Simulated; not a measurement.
ZrN: pressure series

Consider ZrN in the rock salt structure (space group Fm-3m, No. 225; a = 4.586 Å).

Cell and atoms are relaxed at each pressure.

Level of theory: plane-wave PAW DFT at the r2SCAN level (unnamed code 500 eV), spin-orbit coupling left out.

Notes on the quantities. enthalpy: H = E + PV relative to the base's energy.

| case | shortest interatomic distance | enthalpy |
|---|---|---|
| base | 2.293 Å | – |
| pressure −2 GPa | 2.299 Å | -0.15 eV/atom |
| pressure −1 GPa | 2.296 Å | -0.08 eV/atom |
| pressure 3 GPa | 2.285 Å | +0.22 eV/atom |
| pressure 7 GPa | 2.274 Å | +0.52 eV/atom |
| pressure 15 GPa | 2.254 Å | +1.10 eV/atom |
| pressure 30 GPa | 2.223 Å | +2.15 eV/atom |
| pressure 50 GPa | 2.188 Å | +3.49 eV/atom |
| pressure 75 GPa | 2.152 Å | +5.08 eV/atom |
| pressure 100 GPa | 2.122 Å | +6.60 eV/atom |

Load acts through the strain it causes; cell and atoms are relaxed under it. Stability against distortions was not tested. No other phases were tried under pressure. All final runs are without spin polarisation. An odd electron count without spin: ZrN.
